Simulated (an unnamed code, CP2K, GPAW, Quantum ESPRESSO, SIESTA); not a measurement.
# One structure in several programs: B₂Pt₃ (Cm, P1 once the atoms are moved; 5 atoms in the cell)

Self-consistent single point, at a second geometry (atoms moved at random). First geometry:

```yaml
crystal:
  lattice:
    - [2.74018, -1.58474, 0.00000]
    - [2.74018, 1.58474, 0.00000]
    - [-0.03278, 0.00000, 7.36790]
  atoms:
    - { symbol: B, position: [0.00038, 0.00038, 0.66725] }
    - { symbol: B, position: [0.00035, 0.00035, 0.27967] }
    - { symbol: Pt, position: [0.33261, 0.33261, 0.13869] }
    - { symbol: Pt, position: [0.66682, 0.66682, 0.82567] }
    - { symbol: Pt, position: [0.66883, 0.66883, 0.46373] }
```

Second geometry:
```
B2Pt3
1.0
    2.74018    -1.58474     0.00000
    2.74018     1.58474     0.00000
   -0.03278     0.00000     7.36790
B Pt
2 3
Direct
  0.99640   0.00248   0.66799
  0.00828   0.99662   0.27762
  0.32383   0.32400   0.13914
  0.67151   0.67029   0.82902
  0.66896   0.67560   0.46124
```

Shared settings, as the unnamed code writes them: kpoints.mp_grid.grid = 9 9 4; scf.occupations.method = fermi_dirac; scf.occupations.width = 0.1 eV. Potentials and cutoffs stand in the table.

| code | model | ΔF from the first geometry (meV/atom) | pressure (GPa) | largest force (eV/Å) | cutoff |
|---|---|---|---|---|---|
| CP2K | LDA (Pade form), GPW, DZVP-MOLOPT-SR-GTH basis, GTH-PADE potentials (GTH_POTENTIALS) | 7.5 | -46.28 | 2.877 | grid 500 Ry |
| GPAW | LDA (Perdew-Wang 92), GPAW PAW datasets LDA (gpaw-data 1.0.1) | 6.6 | – | 1.040 | 950 eV |
| Quantum ESPRESSO | LDA (PZ), PSlibrary ultrasoft (LDA) pseudopotentials | 6.6 | -11.23 | 0.833 | 50 Ry |
| SIESTA | LDA PW92, numerical atomic orbitals DZP, PseudoDojo LDA standard norm-conserving potentials (rewritten from UPF to PSML) | 4.6 | -14.76 | 0.695 | grid 400 Ry |
| unnamed code | LDA (PW92), PAW files made with PBE | 6.6 | -13.85 | 0.988 | default |

Size of the force on each atom (eV/Å): Sizes of forces hide their directions.

```
code                 B1     B2    Pt3    Pt4    Pt5
----------------  -----  -----  -----  -----  -----
CP2K              1.415  0.699  2.334  2.877  0.190
GPAW              0.433  0.447  0.535  1.040  0.354
Quantum ESPRESSO  0.348  0.506  0.487  0.833  0.393
SIESTA            0.447  0.491  0.501  0.695  0.176
unnamed           0.393  0.453  0.509  0.988  0.369
```

A dash marks a value that a program does not give, or that is left out as unsure.

On the unnamed code's run: spin-orbit coupling is off. Spin polarisation is off.

The spread over the programs that give each value: ΔF from the first geometry within 2.9 meV/atom; pressure within 35.05 GPa; largest force within 2.182 eV/Å. CP2K alone makes the last two so wide: its pressure and forces lie far from those of all the other programs and are an artefact of its basis and potentials or of its run, not a property of LDA or of this crystal. Its ΔF, close to the others', doesn't show this.

CP2K and SIESTA use small atom-centred bases, whose incompleteness enters pressures, forces and empty levels differently from a plane-wave cutoff. Whether this alone explains CP2K's large deviation was not tested. The unnamed code's pressure is given at a fixed set of plane waves, as the other plane-wave codes print theirs; with its correction for the finite basis it is -13.76 GPa. The pressure of GPAW is left out: its cutoff lies under the one at which its stress was checked. The same LDA comes in different parametrisations, which differ slightly. In the force vectors, CP2K (by 2.080), Quantum ESPRESSO (by 0.220) and SIESTA (by 0.298) lie more than 0.08 eV/Å from the median of the plane-wave programs.

The starting cell comes from a database of computed structures (which also holds hypothetical and non-ambient phases and stackings), without a prior relaxation at this level. For this run, on top of that: atoms moved at random.

Keys are those of the unnamed code.
